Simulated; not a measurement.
What Zn → Ga does to Zn

The reference is Zn in the hcp (Mg type) structure (space group P6_3/mmc, No. 194; a = 2.581 Å, c = 5.105 Å).

Modification: every Zn is replaced by Ga, then cell and atoms are relaxed.

Level of theory: DFT with r2SCAN, PAW potentials and a 500 eV plane-wave cutoff, no spin-orbit coupling. Γ-centred meshes of 21×21×9 (Zn) and 18×18×10 (Ga) in the final runs, Fermi–Dirac width 0.05 eV.

```json
[
 {"quantity": "volume per atom", "base": "14.72 Å³", "changed": "17.99 Å³", "shift": "+3.27 Å³"},
 {"quantity": "density", "base": "7.38 g/cm³", "changed": "6.44 g/cm³", "shift": "-0.94 g/cm³"},
 {"quantity": "lattice parameter a", "base": "2.581 Å", "changed": "2.914 Å", "shift": "+0.333 Å"},
 {"quantity": "band gap", "base": "zero", "changed": "zero", "shift": "–"}
]
```

Cost of the whole job for the changed cell (relaxation, final SCF and bands): very roughly 4 core-minutes.

The hcp Ga here is a hypothetical phase (gallium is orthorhombic at ambient conditions): it was relaxed in the symmetry of its start and not tested for stability.
